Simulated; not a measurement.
## S on the 1x1 (100) surface of rock-salt TiC (cut with top plane C + Ti), one in a 3x3 cell, started at the site 'hollow C-C-Ti-Ti'

The numbers are results of PBE (plane waves to 420 eV, PAW), not measurements.

Slab: 73 atoms, 6.6 Å thick at the start under the adsorbate (thin: gaps and levels are the slab's own); k 4x4x1, smearing 0.1 eV, dipole-corrected; 36 atoms held, the rest relaxed; start symmetry kept, larger cells not searched; no spin, no spin-orbit, no U, no dispersion correction. At the end it is bonded to 2 C + 2 Ti. In PBE this state lies 0.52 eV over the lowest of the starts that converged ('top C').

The adsorption energy against ⅛ S8(g) is -0.62 eV, the work function of the top face is 4.25 eV and the change of the work function is -0.21 eV. The change of the step from the bottom to the top vacuum level, against the clean slab comes out as -0.21 eV and the energy released by relaxation is 1.45 eV. The height of the binding atom over the mean of the host atoms within 0.3 Å of the top one is 1.462 Å. The nearest host atoms of the binding atom comes out as C at 1.94 Å, C at 1.94 Å, Ti at 2.34 Å. The largest move of a host atom comes out as 0.21 Å and the cost comes out as very roughly 70 core-minutes.

A negative adsorption energy means that the adsorbate is more stable on the surface than in its reference.
